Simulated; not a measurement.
The reference is ZnS in the zinc blende structure (space group F-43m, No. 216; a = 5.443 Å).

(Cell as relaxed with PBE.)

Levels (PAW, earlier PAW set): PBE (420 eV, spin-orbit coupling left out); PBEsol (420 eV, spin-orbit coupling left out).

Each level relaxes its own structure.

```csv
base,PBE,PBEsol
volume per atom,20.16 Å³,19.22 Å³
lattice parameter a,5.443 Å,5.357 Å
band gap,2.01 eV,2.08 eV
```

Perturbation: every lattice vector is shortened by 5.42 %, atoms relaxed at fixed cell.

```csv
quantity,PBE,PBEsol
electron mass,0.20 mₑ (at Γ),___
shift of the gap caused by the change,+0.74 eV,___
pressure,16.86 GPa,___
band gap,2.75 eV,___
```

### Question
Given the PBE results, estimate those of PBEsol.

### Answer

- electron mass, PBEsol: 1.1 mₑ along k, 0.31 mₑ across (at X)
- shift of the gap caused by the change, PBEsol: +0.65 eV
- pressure, PBEsol: 19.10 GPa
- band gap, PBEsol: 2.73 eV

PBE's shift of the gap caused by the change lies 0.09 eV above PBEsol's; PBE's pressure lies 2.249 GPa below PBEsol's; PBE's band gap lies 0.02 eV above PBEsol's. Neither level is exact; PBEsol is the comparison here, not a measurement.

The cells carry an imposed strain or load. Effective masses come from finite differences of ±0.01 Å⁻¹. Along k means along the line from Γ to the band edge. No phonon test of stability was made.
